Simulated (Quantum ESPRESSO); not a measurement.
Quantum ESPRESSO run on AlN (P6_3mc, 8 atoms in the cell): self-consistent single point

Method: PBE, PseudoDojo standard norm-conserving (PBE) pseudopotentials (plane waves; Quantum ESPRESSO 7.5).

Input as run:

```fortran
&CONTROL
   calculation = 'scf'
   prefix = 'scf'
   outdir = './tmp'
   pseudo_dir = './'
   verbosity = 'high'
   tprnfor = .true.
   tstress = .true.
/
&SYSTEM
   ibrav = 4
   A = 3.099791143
   C = 10.147922000
   nat = 8
   ntyp = 2
   ecutwfc = 85
   occupations = 'smearing'
   smearing = 'gaussian'
   degauss = 0.0036749
/
&ELECTRONS
   conv_thr = 1.0d-9
/
ATOMIC_SPECIES
Al    26.9815  Al.upf
N     14.0070  N.upf
ATOMIC_POSITIONS {crystal}
Al    0.000000000    0.000000000    0.000000000
Al    0.000000000    0.000000000    0.500000000
Al    0.666666667    0.333333333    0.750180000
Al    0.333333333    0.666666667    0.250180000
N     0.000000000    0.000000000    0.812160000
N     0.000000000    0.000000000    0.312160000
N     0.666666667    0.333333333    0.563290000
N     0.333333333    0.666666667    0.063290000
K_POINTS {automatic}
6 6 2  0 0 0
```

The program printed (abridged):

```
     G-vector sticks info
     --------------------
     sticks:   dense  smooth     PW     G-vecs:    dense   smooth      PW
     Sum         805     805    241                60365    60365    9493

     bravais-lattice index     =            4
     lattice parameter (alat)  =       5.8578  a.u.
     unit-cell volume          =     569.8614 (a.u.)^3
     number of atoms/cell      =            8
     number of atomic types    =            2
     number of electrons       =        32.00
     number of Kohn-Sham states=           20
     kinetic-energy cutoff     =      85.0000  Ry
     charge density cutoff     =     340.0000  Ry
     scf convergence threshold =      1.0E-09
     mixing beta               =       0.7000
     number of iterations used =            8  plain     mixing
     Exchange-correlation= PBE
                           (   1   4   3   4   0   0   0)

     crystal axes: (cart. coord. in units of alat)
               a(1) = (   1.000000   0.000000   0.000000 )
               a(2) = (  -0.500000   0.866025   0.000000 )
               a(3) = (   0.000000   0.000000   3.273744 )

     reciprocal axes: (cart. coord. in units 2 pi/alat)
               b(1) = (  1.000000  0.577350 -0.000000 )
               b(2) = (  0.000000  1.154701  0.000000 )
               b(3) = (  0.000000 -0.000000  0.305461 )

     ./Al.upf
     Pseudo is Norm-conserving + core correction, Zval =  3.0
     Using radial grid of 1876 points,  6 beta functions with:

     ./N.upf
     Pseudo is Norm-conserving + core correction, Zval =  5.0
     Using radial grid of 1058 points,  4 beta functions with:

     atomic species   valence    mass     pseudopotential
     Al                3.00    26.98150     Al( 1.00)
     N                 5.00    14.00700     N ( 1.00)

     12 Sym. Ops. (no inversion) found ( 6 have fractional translation)

     point group C_6v (6mm)
     there are  6 classes
   Cartesian axes

     site n.     atom                  positions (alat units)
         1        Al     tau(   1) = (   0.0000000   0.0000000   0.0000000  )
         2        Al     tau(   2) = (   0.0000000   0.0000000   1.6368719  )
         3        Al     tau(   3) = (   0.5000000   0.2886751   2.4558971  )
         4        Al     tau(   4) = (  -0.0000000   0.5773503   0.8190252  )
         5        N      tau(   5) = (   0.0000000   0.0000000   2.6588038  )
         6        N      tau(   6) = (   0.0000000   0.0000000   1.0219319  )
         7        N      tau(   7) = (   0.5000000   0.2886751   1.8440671  )
         8        N      tau(   8) = (  -0.0000000   0.5773503   0.2071952  )

   Crystallographic axes

     site n.     atom                  positions (cryst. coord.)
         1        Al     tau(   1) = (  0.0000000  0.0000000  0.0000000  )
         2        Al     tau(   2) = (  0.0000000  0.0000000  0.5000000  )
         3        Al     tau(   3) = (  0.6666667  0.3333333  0.7501800  )
         4        Al     tau(   4) = (  0.3333333  0.6666667  0.2501800  )
         5        N      tau(   5) = (  0.0000000  0.0000000  0.8121600  )
         6        N      tau(   6) = (  0.0000000  0.0000000  0.3121600  )
         7        N      tau(   7) = (  0.6666667  0.3333333  0.5632900  )
         8        N      tau(   8) = (  0.3333333  0.6666667  0.0632900  )

     number of k points=    14  Gaussian smearing, width (Ry)=  0.0037
                       cart. coord. in units 2pi/alat
        k(    1) = (   0.0000000   0.0000000   0.0000000), wk =   0.0277778
        k(    2) = (   0.0000000   0.0000000  -0.1527303), wk =   0.0277778
        k(    3) = (   0.0000000   0.1924501   0.0000000), wk =   0.1666667
   [... 11 lines left out ...]

     Dense  grid:    60365 G-vectors     FFT dimensions: (  36,  36, 120)

     Initial potential from superposition of free atoms

     starting charge      31.9902, renormalised to      32.0000

     Self-consistent Calculation

     iteration #  1     ecut=    85.00 Ry     beta= 0.70
     Davidson diagonalization with overlap

---- Real-time Memory Report at c_bands before calling an iterative solver
           115 MiB given to the printing process from OS
            78 MiB allocation reported by mallinfo(arena+hblkhd)
------------------
     ethr =  1.00E-02,  avg # of iterations =  3.0

     total energy              =    -101.33319702 Ry
     estimated scf accuracy    <       2.40194623 Ry

     iteration #  2     ecut=    85.00 Ry     beta= 0.70
     Davidson diagonalization with overlap

---- Real-time Memory Report at c_bands before calling an iterative solver
           134 MiB given to the printing process from OS
           102 MiB allocation reported by mallinfo(arena+hblkhd)
------------------
     ethr =  7.51E-03,  avg # of iterations =  2.0

     total energy              =    -102.10188623 Ry
     estimated scf accuracy    <       1.53706059 Ry

     iteration #  3     ecut=    85.00 Ry     beta= 0.70
     Davidson diagonalization with overlap

---- Real-time Memory Report at c_bands before calling an iterative solver
           136 MiB given to the printing process from OS
           104 MiB allocation reported by mallinfo(arena+hblkhd)
------------------
     ethr =  4.80E-03,  avg # of iterations =  2.0

     total energy              =    -102.32055025 Ry
     estimated scf accuracy    <       0.03078331 Ry

   [... 8 blocks of this kind left out ...]

     iteration # 12     ecut=    85.00 Ry     beta= 0.70
     Davidson diagonalization with overlap

---- Real-time Memory Report at c_bands before calling an iterative solver
           149 MiB given to the printing process from OS
           117 MiB allocation reported by mallinfo(arena+hblkhd)
------------------
     ethr =  1.80E-10,  avg # of iterations =  4.7

     total energy              =    -102.34707580 Ry
     estimated scf accuracy    <       0.00000001 Ry

     iteration # 13     ecut=    85.00 Ry     beta= 0.70
     Davidson diagonalization with overlap

---- Real-time Memory Report at c_bands before calling an iterative solver
           149 MiB given to the printing process from OS
           117 MiB allocation reported by mallinfo(arena+hblkhd)
------------------
     ethr =  3.81E-11,  avg # of iterations =  2.0

     End of self-consistent calculation

          k = 0.0000 0.0000 0.0000 (  7551 PWs)   bands (ev):

    -8.0771  -7.2928  -7.1817  -6.0572   0.9929   3.5222   3.6125   6.3194
     6.3194   6.5130   6.5130   6.6524   6.6524   6.8248   6.8676   6.8676
    10.9897  13.1404  13.4706  13.9508

     occupation numbers
     1.0000   1.0000   1.0000   1.0000   1.0000   1.0000   1.0000   1.0000
     1.0000   1.0000   1.0000   1.0000   1.0000   1.0000   1.0000   1.0000
     0.0000   0.0000   0.0000   0.0000

          k = 0.0000 0.0000-0.1527 (  7580 PWs)   bands (ev):

    -7.8538  -7.8538  -6.4594  -6.4594   1.7593   1.7593   5.6428   5.6428
     6.3884   6.3884   6.3884   6.3884   6.7878   6.7878   6.7878   6.7878
    11.9440  11.9440  13.9099  13.9099

     occupation numbers
     1.0000   1.0000   1.0000   1.0000   1.0000   1.0000   1.0000   1.0000
     1.0000   1.0000   1.0000   1.0000   1.0000   1.0000   1.0000   1.0000
     0.0000   0.0000   0.0000   0.0000

   [... 12 blocks of this kind left out ...]

     the Fermi energy is     9.5070 ev

!    total energy              =    -102.34707580 Ry
     estimated scf accuracy    <          1.5E-10 Ry
     smearing contrib. (-TS)   =      -0.00000000 Ry
     internal energy E=F+TS    =    -102.34707580 Ry

     The total energy is F=E-TS. E is the sum of the following terms:
     one-electron contribution =      -4.39675469 Ry
     hartree contribution      =      22.74078106 Ry
     xc contribution           =     -33.93150300 Ry
     ewald contribution        =     -86.75959916 Ry

     convergence has been achieved in  13 iterations

     Forces acting on atoms (cartesian axes, Ry/au):

     atom    1 type  1   force =    -0.00000000   -0.00000000    0.01086670
     atom    2 type  1   force =     0.00000000    0.00000000    0.01086670
     atom    3 type  1   force =     0.00000000    0.00000000   -0.00278137
     atom    4 type  1   force =    -0.00000000   -0.00000000   -0.00278137
     atom    5 type  2   force =     0.00000000    0.00000000    0.00194091
     atom    6 type  2   force =     0.00000000    0.00000000    0.00194091
     atom    7 type  2   force =     0.00000000    0.00000000   -0.01002624
     atom    8 type  2   force =     0.00000000    0.00000000   -0.01002624

     Total force =     0.021453     Total SCF correction =     0.000008

          total   stress  (Ry/bohr**3)                   (kbar)     P=       16.53
   0.00016994   0.00000000   0.00000000           25.00        0.00        0.00
   0.00000000   0.00016994   0.00000000            0.00       25.00        0.00
   0.00000000   0.00000000  -0.00000272            0.00        0.00       -0.40

   JOB DONE.
```

The run converged in 13 iterations.

The starting cell was generated: these elements placed on a structure prototype, without a prior relaxation; it need not be a known phase or ordering of this composition. Its lattice was rescaled by a random factor within 2.5 % of one.

Cost on one core of a shared machine: roughly 80 s.
